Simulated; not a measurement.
A self-consistent single point of the (100) slab of Ga (cut from a parent of space group no. 63; 8 atoms in the cell) with the unnamed code.

Level of theory: BLYP, PAW files made with PBE (plane waves; the unnamed code).

```yaml
crystal:
  lattice:
    - [4.65326, 0.00000, 0.00000]
    - [0.00000, 4.48825, 0.00000]
    - [0.00000, 0.00000, 22.29610]
  atoms:
    - { symbol: Ga, position: [0.67573, 0.25106, 0.47112] }
    - { symbol: Ga, position: [0.33522, 0.75063, 0.35891] }
    - { symbol: Ga, position: [0.32355, 0.74867, 0.47059] }
    - { symbol: Ga, position: [0.66695, 0.24743, 0.35847] }
    - { symbol: Ga, position: [0.16759, 0.24833, 0.63955] }
    - { symbol: Ga, position: [0.82689, 0.75398, 0.52924] }
    - { symbol: Ga, position: [0.83361, 0.75628, 0.64182] }
    - { symbol: Ga, position: [0.17045, 0.24362, 0.53031] }
```

Reference input (self-consistent single point, DFT, LDA (PW92), plane waves, PAW files made with PBE): basis.ecutwfc = 420 eV; kpoints.mp_grid.grid = 5 5 1; hamiltonian.xc = lda; hamiltonian.pseudopotentials = {kind: paw} (the program's default PAW files); scf.occupations.method = fermi_dirac; scf.occupations.width = 0.136 eV. This run's input differs from it in these lines:

Unnamed-code input:
```diff
@@ -20,3 +20,3 @@
 hamiltonian:
-  xc: lda
+  xc: blyp
   pseudopotentials: { paw: { folder: ./paw }, kind: paw }
```

Log, with long lists cut:

```
SCF iter   1: F=—  HF=-30341.566861 eV  |F-HF|=—  |Δ(HF+E_count)|=         —  Δρ=1.31e-2  dr2=4.24e0  ethr=3.10e-3  ⟨swp⟩=6.7  Hψ=3097  notcnv=0  defer=2
all-band conjugate gradients solve this SCF's bands
preconditioner: auto → LDOS
SCF iter   2: F=—  HF=-30341.225367 eV  |F-HF|=—  |Δ(HF+E_count)|=   3.41e-1  Δρ=1.13e-2  dr2=4.70e-1  ethr=3.10e-3  ⟨swp⟩=4.4  Hψ=1962  notcnv=0  defer=12
   [... lines left out ...]
SCF iter   6: F=—  HF=-30341.014705 eV  |F-HF|=—  |Δ(HF+E_count)|=   5.17e-4  Δρ=6.78e-5  dr2=2.71e-5  ethr=2.73e-7  ⟨swp⟩=3.1  Hψ=1823  notcnv=0  defer=10
SCF iter   7: F=—  HF=-30341.014709 eV  |F-HF|=—  |Δ(HF+E_count)|=   4.40e-6  Δρ=3.47e-5  dr2=4.78e-6  ethr=2.61e-8  ⟨swp⟩=2.1  Hψ=1645  notcnv=0  defer=10
SCF iter   8: F=—  HF=-30341.014710 eV  |F-HF|=—  |Δ(HF+E_count)|=   8.35e-7  Δρ=1.16e-5  dr2=5.49e-7  ethr=4.60e-9  ⟨swp⟩=2.0  Hψ=1522  notcnv=0  defer=10
SCF iter   9: F=-30341.014710 eV  HF=-30341.014710 eV  |F-HF|=9.25e-8  |Δ(HF+E_count)|=   2.81e-9  Δρ=2.96e-6  dr2=3.00e-8  ethr=9.62e-11  ⟨swp⟩=13.0  Hψ=4508  notcnv=0
SCF 1 converged in 9 iterations: F = -30341.014710 eV  dr2 = 3.00e-8
Free energy (F): -30341.014710 eV
Internal energy: -30340.778536 eV  (E = F + TS)
E sigma→0 (E₀):  -30340.896623 eV
Entropy (-TS):   -0.236174 eV (-29.522 meV/atom)
Fermi energy:    0.498728 eV
--- Forces (eV/Å), atoms counted from 1 ---
  atom   1  Ga    -0.19400173     0.04849697    -0.19078261
  atom   2  Ga     0.15059676    -0.02608944    -0.73753169
  atom   3  Ga     0.13256928    -0.05877685    -0.07402326
  atom   4  Ga    -0.14433166     0.02330952    -0.63991986
  atom   5  Ga    -0.13524071     0.08782193     1.04164739
  atom   6  Ga    -0.00964371    -0.11544729     0.16865370
  atom   7  Ga     0.12684910    -0.07457243     0.66323682
  atom   8  Ga     0.07320181     0.11525735    -0.23127788
--- Stress (GPa, compression-positive) ---
        0.446043       0.079121       0.014862
        0.079121       1.071880       0.019246
        0.014862       0.019246       3.372769
  P = ⅓ Tr σ = 1.6302 GPa (16.302 kbar)
  The stress holds the Pulay correction. Without it, at fixed plane waves, as pw.x and ABINIT print it: P = 1.6211 GPa
```

The run converged in 9 iterations. Against the reference run the largest force goes from 0.596 to 1.054 eV/Å.

The starting cell comes from a database of computed structures (which also holds hypothetical and non-ambient phases and stackings), without a prior relaxation at this level. The slab is cut from that crystal, and its faces are unrelaxed. Its atoms were displaced at random. Forces in this geometry exceed 1 eV/Å.

Cost on one core of a shared machine: roughly 30 s.
